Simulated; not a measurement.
# Effect of strain tensor (xx, yy, zz, yz, xz, xy) = (+0.43, +0.26, +1.53, +0.93, −0.50, −0.77) % on SiC

Take SiC (space group P6_3mc, No. 186; a = 3.095 Å, c = 15.186 Å) as the base. Axes: x lies along a and z along c of the hexagonal cell.

It is then changed as follows: the symmetric strain tensor [0.0043 -0.0077 -0.0050; -0.0077 0.0026 0.0092; -0.0050 0.0092 0.0153], atoms relaxed at fixed cell.

Computed with PBE, PAW, 420 eV (without spin-orbit coupling), earlier PAW set. Settings: 10×10×2 k-points, 0.05 eV Fermi–Dirac smearing.

- Volume per atom: 10.73 Å³ (base 10.50 Å³)
- Energy relative to the base (free energy F): +8.5 meV/atom
- Pressure (mean of the normal stresses, compression positive): -44.5 kbar (base 0.0 kbar)
- Band gap: 1.87 eV (an upper bound: an edge found on the path is not a true extremum; both cells) (base 2.03 eV)
- Largest internal atomic displacement: 0.019 Å
- Stress (xx, yy, zz, yz, xz, xy; compression positive): (-2.98, -2.31, -8.05, -2.86, 1.59, 2.91) GPa

Final structure:

```xyz
12
Lattice="3.1083 -0.0238 -0.0155 -1.5748 2.6992 0.0325 -0.0759 0.1405 15.4188" Properties=species:S:1:pos:R:3 pbc="T T T"
Si    -0.0884     0.1450    15.4139
Si    -0.0283     0.0712     7.7047
Si     1.4732     1.0045    12.8431
Si    -0.0301     1.8385     5.1498
Si     1.5331     0.9091     2.5666
Si    -0.0648     1.8871    10.2921
C     -0.0814     0.1225    13.4858
C     -0.0103     0.0471     5.7767
C      1.4888     0.9817    10.9210
C     -0.0225     1.8176     3.2276
C      1.5400     0.8894     0.6445
C     -0.0496     1.8655     8.3700
```

No phonon test of stability was made.
